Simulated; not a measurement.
# A self-consistent single point of GaP (F-43m, 2 atoms in the cell) with the unnamed code

Computed with LDA (PW92), PAW files made with PBE (plane waves; the unnamed code).

Input as run:

Unnamed-code input:
```yaml
# GaP
crystal:
  lattice:
    - [0.00000000, 2.68083400, 2.68083400]
    - [2.68083400, 0.00000000, 2.68083400]
    - [2.68083400, 2.68083400, 0.00000000]
  atoms:
    - { symbol: Ga, position: [0.00000000, 0.00000000, 0.00000000] }
    - { symbol: P, position: [0.25000000, 0.25000000, 0.25000000] }
basis:
  ecutwfc: 420.0
kpoints:
  mp_grid: { grid: [9, 9, 9] }
hamiltonian:
  xc: lda
  pseudopotentials: { paw: { folder: ./paw }, kind: paw }
scf:
  occupations: { method: fixed }
output:
  forces: true
  eigenvalues: true
  stress: true
```

Log, with long lists cut:

```
Pseudopotentials: kind: paw
Pseudopotential: Ga, paw, valence charge 13
Pseudopotential: P, paw, valence charge 5
Crystal: 2 atoms, lattice volume = 38.534 Å³
Basis set: ecut = 420 eV, 749 PW (Γ)
Bands: 13, of which v1, the nominal top of the filled ones, is band 9 counted from 1 (8 counted from 0)
Symmetry: 24 space group operations
Space group: F-43m (ITA 216), of the structure as read, at distance tolerance 3.4e-5 Å
k-points: 35 of 729 (time reversal used)
PAW frozen core: Ga, regenerated for the run's functional, and the local potential with it
PAW frozen core: P, regenerated for the run's functional, and the local potential with it
Initial density: superposition of atomic densities (chi_scale 0.1, normalization cell, long waves kept (reshape's long-wave potential 0.00 eV rms))
Initial wavefunctions: pseudopotential atomic-orbital guess
Eigensolver: davidson
Functional: x = slater, c = lda
SCF iter   1: F=—  HF=-4433.969998 eV  |F-HF|=—  |Δ(HF+E_count)|=         —  Δρ=4.56e-2  dr2=6.81e-1  ethr=3.10e-3  ⟨swp⟩=5.0  Hψ=2464  notcnv=0  defer=60
all-band conjugate gradients solve this SCF's bands
preconditioner: auto → none
SCF iter   2: F=—  HF=-4433.786490 eV  |F-HF|=—  |Δ(HF+E_count)|=   1.84e-1  Δρ=2.05e-2  dr2=9.12e-2  ethr=3.10e-3  ⟨swp⟩=2.1  Hψ=859  notcnv=0  defer=60
SCF iter   3: F=—  HF=-4433.772552 eV  |F-HF|=—  |Δ(HF+E_count)|=   1.39e-2  Δρ=5.15e-3  dr2=9.74e-3  ethr=5.07e-4  ⟨swp⟩=3.1  Hψ=847  notcnv=0  defer=62
SCF iter   4: F=—  HF=-4433.768929 eV  |F-HF|=—  |Δ(HF+E_count)|=   3.62e-3  Δρ=2.40e-3  dr2=7.97e-4  ethr=5.41e-5  ⟨swp⟩=2.9  Hψ=912  notcnv=0  defer=64
SCF iter   5: F=—  HF=-4433.768584 eV  |F-HF|=—  |Δ(HF+E_count)|=   3.44e-4  Δρ=5.46e-4  dr2=4.28e-5  ethr=4.43e-6  ⟨swp⟩=2.0  Hψ=846  notcnv=0  defer=64
SCF iter   6: F=—  HF=-4433.768584 eV  |F-HF|=—  |Δ(HF+E_count)|=   5.43e-7  Δρ=3.00e-5  dr2=2.10e-7  ethr=2.38e-7  ⟨swp⟩=2.4  Hψ=577  notcnv=0  defer=44
SCF iter   7: F=-4433.768584 eV  HF=-4433.768584 eV  |F-HF|=1.72e-9  |Δ(HF+E_count)|=   1.21e-7  Δρ=5.99e-6  dr2=6.71e-9  ethr=5.56e-10  ⟨swp⟩=8.0  Hψ=2902  notcnv=0
SCF 1 converged in 7 iterations: F = -4433.768584 eV  dr2 = 6.71e-9
SCF converged after 7 iterations
Free energy (F): -4433.768584 eV
Harris-Foulkes:  -4433.768584 eV  (|F-HF|=1.72e-9)
Internal energy: -4433.768584 eV  (E = F + TS)
E sigma→0 (E₀):  -4433.768584 eV
Fermi energy:    7.463870 eV
--- Per-component energies (eV) ---
  E_band       = -55.478872
  E_kinetic    = 182.668719
  E_local      = -1647.619257  (includes V_loc(G=0)·N_el)
  E_nonlocal   = -57.179475
  E_hartree    = 1002.258275
  E_xc         = -136.227059
  E_vxc        = -118.942248  (∫ρ·V_xc dr)
  E_paw        = -2445.122570  (= ΣΔE_a)
  E_vpaw       = -418.919269  (= ΣTr[D̂ρ^β])
  E_aug_tail   = -0.000232  (compensation charges beyond the density's cutoff)
  E_ewald      = -1334.392817
  E_core_change = 1.845833  (= ΣΔE_core)
  E_smearing   = -0.000000  (= −TS)
  E_closure    = -0.000000  (closes the sum)
  Σ components = -4433.768584   (vs F -4433.768584, Δ=0.00e0)
--- Forces (eV/Å), atoms counted from 1 ---
  atom   1  Ga    -0.00000000     0.00000000     0.00000000
  atom   2  P     -0.00000000     0.00000000    -0.00000000
  max |Σ_I F_I| component: 3.03e-16 eV/Å
--- Stress (GPa, compression-positive) ---
        1.551715       0.000000      -0.000000
       -0.000000       1.551715       0.000000
       -0.000000       0.000000       1.551715
  P = ⅓ Tr σ = 1.5517 GPa (15.517 kbar)
  The stress holds the Pulay correction. Without it, at fixed plane waves, as pw.x and ABINIT print it: P = 1.5308 GPa
--- Band table (eV; the first three rows and the last of 35) ---
  k-point 0: bands = ["-7.3105", "-7.3105", "-7.3105", "-7.1967", "-7.1967", "-5.4352", "7.4639", "7.4639", "7.4639", "9.4835", "11.2362", "11.2362", "11.2362"]
  k-point 1: bands = ["-7.3236", "-7.3061", "-7.3061", "-7.1968", "-7.1968", "-5.2640", "6.0374", "7.2579", "7.2579", "10.0074", "11.5434", "11.5434", "11.7494"]
  k-point 2: bands = ["-7.3535", "-7.2960", "-7.2960", "-7.1960", "-7.1960", "-4.7719", "3.9268", "6.8450", "6.8450", "9.7272", "12.0586", "12.0586", "13.4408"]
  k-point 34: bands = ["-7.4199", "-7.2666", "-7.2434", "-7.2151", "-7.1864", "-2.2199", "0.7046", "3.4554", "4.1323", "11.7682", "12.2175", "13.0045", "14.7862"]
```

The run converged in 7 iterations.

The starting cell comes from a database of computed structures (which also holds hypothetical and non-ambient phases and stackings), without a prior relaxation at this level. Its lattice was rescaled by a random factor within 2.5 % of one. The unnamed code's pressure includes its estimate of the finite-basis (Pulay) stress.
